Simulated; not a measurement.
Starting structure for OH on the 1x1 (0001) surface of hcp Ru, one in a 2x2 cell, started at the site 'bridge Ru-Ru (span 2.7 Å)'.

```yaml
crystal:
  lattice:
    - [5.44280, 0.00000, 0.00000]
    - [-2.72140, 4.71360, 0.00000]
    - [0.00000, 0.00000, 25.50000]
  atoms:
    - { symbol: Ru, position: [0.33333, 0.16667, 0.37633] }
    - { symbol: Ru, position: [0.33333, 0.66667, 0.37633] }
    - { symbol: Ru, position: [0.83333, 0.16667, 0.37633] }
    - { symbol: Ru, position: [0.83333, 0.66667, 0.37633] }
    - { symbol: Ru, position: [0.16667, 0.33333, 0.45766] }
    - { symbol: Ru, position: [0.16667, 0.83333, 0.45766] }
    - { symbol: Ru, position: [0.66667, 0.33333, 0.45766] }
    - { symbol: Ru, position: [0.66667, 0.83333, 0.45766] }
    - { symbol: Ru, position: [0.33333, 0.16667, 0.54234] }
    - { symbol: Ru, position: [0.33333, 0.66667, 0.54234] }
    - { symbol: Ru, position: [0.83333, 0.16667, 0.54234] }
    - { symbol: Ru, position: [0.83333, 0.66667, 0.54234] }
    - { symbol: Ru, position: [0.16667, 0.33333, 0.62367] }
    - { symbol: Ru, position: [0.16667, 0.83333, 0.62367] }
    - { symbol: Ru, position: [0.66667, 0.33333, 0.62367] }
    - { symbol: Ru, position: [0.66667, 0.83333, 0.62367] }
    - { symbol: O, position: [0.16667, 0.08333, 0.68955] }
    - { symbol: H, position: [0.26772, 0.08333, 0.72092] }
```

These are PBE (plane waves to 420 eV, PAW) values and carry that method's errors.

Slab: 18 atoms, 6.3 Å thick at the start under the adsorbate (thin: gaps and levels are the slab's own); k 6x6x1, smearing 0.1 eV, dipole-corrected; 8 atoms held, the rest relaxed; no symmetry held; no spin, no spin-orbit, no U, no dispersion correction. Held atoms (counted from 1): 1, 2, 3, 4, 5, 6, 7, 8.

Question: Which atoms move most when this structure relaxes, how far, and what energy is gained?

Answer: the energy falls by 0.20 eV. At the end it is bonded to 2 Ru. In PBE it is, or lies within 0.03 eV of, the lowest of the starts that converged. Moves over a fifth of the largest (Å, atoms counted from 1):

| atom | Δx | Δy | Δz |
|---|---|---|---|
| H18 | -0.09 | 0.26 | -0.17 |
| O17 | -0.22 | -0.13 | 0.05 |
| Ru13 | 0.02 | -0.05 | 0.04 |
| Ru14 | -0.04 | 0.04 | 0.04 |

Path of the relaxation:

```tsv
step	E − E_final (eV)	largest force component (eV/Å)
1	0.197	0.557
2	0.092	0.709
3	0.063	1.332
4	0.011	0.453
5	0.001	0.068
6	0.000	0.026
```
